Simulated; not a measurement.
**How far to go with the k-point mesh: BAs (R3m, 2 atoms in the cell)**

```yaml
crystal:
  lattice:
    - [0.00000, 2.38283, 2.38283]
    - [2.38283, 0.00000, 2.38283]
    - [2.38283, 2.38283, 0.00000]
  atoms:
    - { symbol: B, position: [0.00606, 0.00606, 0.00606] }
    - { symbol: As, position: [0.25000, 0.25000, 0.25000] }
```

Level of theory: PBE (plane waves, PAW).

Base settings: basis.ecutwfc = 420 eV; kpoints.mp_grid.grid = 9 9 9; hamiltonian.xc = pbe; hamiltonian.pseudopotentials = {kind: paw} (the program's default PAW files); scf.occupations.method = fermi_dirac; scf.occupations.width = 0.02 eV.

The second cell is the first with its lattice scaled by 0.98.

Only quantities that move along the ladder and can be compared are tabulated.

The count of work is k-points × plane waves × bands × iterations; it is no time. 

The starting cell has typed, rounded lattice constants, without a prior relaxation at this level. Its lattice was rescaled by up to half a per cent. One atom was moved a little off its site on purpose. In the base run, with a pressure of about 4 GPa the cell is away from its equilibrium volume at this level. The program's pressure includes its estimate of the finite-basis (Pulay) stress.

```tsv
kpoints.mp_grid.grid	free energy less the last step's (meV/atom)	energy of the compressed cell less the first (meV/atom)	pressure (GPa)	largest difference of a force vector from the last step's (eV/Å)	gap on the mesh (eV)	count of work / last
2 2 2	1457.16	107.67	16.09	0.339	0.990	0.0024
3 3 3	322.01	56.34	6.40	0.102	1.020	0.0036
4 4 4	90.15	46.90	4.60	0.036	1.111	0.0079
5 5 5	28.38	44.51	4.14	0.013	0.949	0.012
6 6 6	9.62	43.81	4.02	0.005	1.056	0.019
7 7 7	3.45	43.61	3.99	0.002	0.972	0.027
8 8 8	1.31	43.53	3.98	0.001	0.970	0.039
9 9 9	0.51	43.52	3.98	0.000	0.999	0.051
10 10 10	0.20	43.53	3.98	0.000	0.955	0.070
11 11 11	0.08	43.54	3.98	0.000	0.987	0.088
13 13 13	0.01	43.53	3.98	0.000	0.961	0.14
14 14 14	0.00	43.54	3.98	0.000	0.973	0.17
15 15 15	0.00	43.54	3.98	0.000	0.955	0.21
17 17 17	0.00	43.54	3.98	0.000	0.957	0.30
19 19 19	0.00	43.53	3.98	0.000	0.964	0.41
21 21 21	0.00	43.53	3.98	0.000	0.964	0.54
23 23 23	0.00	43.53	3.98	0.000	0.957	0.70
26 26 26	0.00	43.53	3.98	0.000	0.961	1.0
```

Coarsest kpoints.mp_grid.grid that holds the free energy within 2 meV/atom of the last step, with all finer ones: 8 8 8, at 0.039 of the last step's count of work; the step before is off by 3.4 meV/atom.

Coarsest kpoints.mp_grid.grid that holds the pressure within 0.5 GPa of the last step, with all finer ones: 5 5 5, at 0.012 of the last step's count of work; the step before is off by 0.61 GPa.

Coarsest kpoints.mp_grid.grid that holds the forces within 0.01 eV/Å of the last step, with all finer ones: 6 6 6, at 0.019 of the last step's count of work; the step before is off by 0.013 eV/Å.

The energy difference between the two cells stays within 1 meV/atom of the last step's from 5 5 5 on, the total only from 9 9 9 on: much of the error is common to both cells and cancels.

The gap on the mesh jumps up and down from mesh to mesh; it is no smooth measure of convergence.

Keys are those of the program.
